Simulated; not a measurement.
## Effective masses and thermopower of ZnS under load (space group Imm2)

Data:

```
ZnS
1.0
    0.01398     2.69292     2.66063
    2.69292     0.01398     2.66063
    2.70690     2.70690     0.00000
Zn S
1 1
Direct
  0.00095   0.00095   0.99905
  0.24905   0.24905   0.25095
```

These are PBEsol with spin-orbit coupling, rigid bands (plane waves, PAW) values and carry that method's errors. Condition of this run: uniaxial stress along [110] of -1 GPa (compression positive) (the target of the relaxation). Cell: cell and atoms relaxed with PBEsol, then loaded as said.

The band gap is 2.02 eV, the electron conductivity mass (300 K, dilute) is 0.178 mₑ and the hole conductivity mass (300 K, dilute) is 0.81 (x), 0.81 (y), 0.78 (z) mₑ. These hole masses come from the diagonal of the conductivity tensor along the cubic axes and hide its large xy term: under this tension holes are heavier along [110] and lighter along [1-10]. The effective density of states N_c (300 K) comes out as 1.9e18 cm⁻³, the effective density of states N_v (300 K) is 3.0e19 cm⁻³ and the density-of-states mass, electrons is 0.177 mₑ. The density-of-states mass, holes is 1.12 mₑ and the Seebeck coefficient, n-type 1e19 cm⁻³, 300 K comes out as -104 μV/K. The Seebeck coefficient, p-type 1e19 cm⁻³, 300 K is 366 μV/K and the best p-type power factor at 300 K for τ = 10 fs (best axis; densities from 1e16 to 1e21 cm⁻³ tried, whether or not they can be reached) is 16.0 μW/(cm·K²) at 3e20 cm⁻³.

Rigid bands; masses and Seebeck coefficients take one relaxation time τ for all states and one kind of carrier; polarons and phonon drag are left out.
